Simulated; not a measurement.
Phonon-limited transport in SrAl2Si2 (P-3m1)

Input:

```
Al2SrSi2
1.0
    4.17602     0.00000     0.00000
   -2.08801     3.61654     0.00000
    0.00000     0.00000     7.32087
Sr Al Si
1 2 2
Direct
  0.00000   0.00000   0.00000
  0.66667   0.33333   0.37367
  0.33333   0.66667   0.62633
  0.66667   0.33333   0.72630
  0.33333   0.66667   0.27370
```

These are PBEsol, DFPT electron-phonon coupling, linearised Boltzmann equation (plane waves, PAW, scalar-relativistic) values and carry that method's errors. Geometry: relaxed with this functional, without spin-orbit coupling.

```json
{
  "resistivity at 300 K": "39 (x), 39 (y), 101 (z) μΩ·cm"
}
```

A metal at this level (no band gap). Only scattering by harmonic phonons is included (no impurities, grain boundaries, electron-electron scattering or thermal expansion). Spin-orbit coupling is left out. Values near or above 100 μΩ·cm, or paths under about 2 nm, lie near resistivity saturation, where the Boltzmann equation overshoots. Few carriers conduct, so the values hang on small band overlaps. Halving the electron mesh (24x24x12) moves the resistivity by up to 5 % at 300 K. Smearing 0.20 eV; phonons on a 4x4x2 q mesh, which this run doesn't test and which matters most at low temperature.

Computed structure with no diffraction record at hand here (it may be known, metastable or hypothetical): SrAl2Si2 (P-3m1).
